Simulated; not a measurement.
**LiNbO3, pressure series**

The reference is LiNbO₃ in its paraelectric, high-temperature phase (space group R-3c, No. 167; a = 5.223 Å, c = 13.795 Å (hexagonal axes)), not the ferroelectric R3c phase that is stable at room temperature.

Cell and atoms are relaxed at each pressure, and stay in R-3c, without the polar displacements.

Level of theory: PBE (PAW, no spin-orbit coupling).

| P (GPa) | V (Å³/atom) |
|---|---|
| -2.00 | 11.019 |
| -1.00 | 10.939 |
| 0.30 | 10.844 |
| 0.69 | 10.813 |
| 1.50 | 10.754 |
| 3.00 | 10.652 |
| 5.00 | 10.523 |
| 7.49 | 10.374 |
| 10.00 | 10.236 |

Fit a third-order Birch–Murnaghan equation of state.

Least squares on P(V) = (3B₀/2)[(V₀/V)^(7/3) − (V₀/V)^(5/3)]·[1 + (3/4)(B₀′ − 4)((V₀/V)^(2/3) − 1)] gives V₀ = 10.86 Å³/atom, B₀ = 146 GPa and B₀′ = 4.8.

Load acts through the strain it causes; cell and atoms are relaxed under it. No phonon test of stability was made. No other phases were tried under pressure.
